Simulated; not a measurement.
Take HgSe in the zinc blende structure (space group F-43m, No. 216; a = 6.1835 Å) as the base. Axes: x, y, z lie along the cube axes.

The values are results of r2SCAN, without spin-orbit coupling, not measurements.

Strains are applied to the cell and any free atomic positions relax; under biaxial strain the out-of-plane vector relaxes too; under stress the whole cell relaxes.

One change was made to it. Results:

The energy stays essentially unchanged; the shortest interatomic distance decreases by 0.003 Å to 2.675 Å.

Q: Which of these changes matches the shifts?
(A) biaxial strain −0.24 %, plane normal [111], relaxed out of plane
(B) biaxial strain −2.80 %, plane normal [001], relaxed out of plane
(C) uniaxial stress, 3 GPa tension along x

A: A, biaxial strain −0.24 %, plane normal [111], relaxed out of plane. For comparison, the energy relative to the base in the other runs: biaxial strain −2.80 %, plane normal [001], relaxed out of plane gives +5.4 meV/atom; uniaxial stress, 3 GPa tension along x gives +26 meV/atom.

The mesh was chosen for an insulator and is coarse for the gapless case. Beyond what the load breaks, stability against distortions was not tested. All final runs are without spin polarisation.
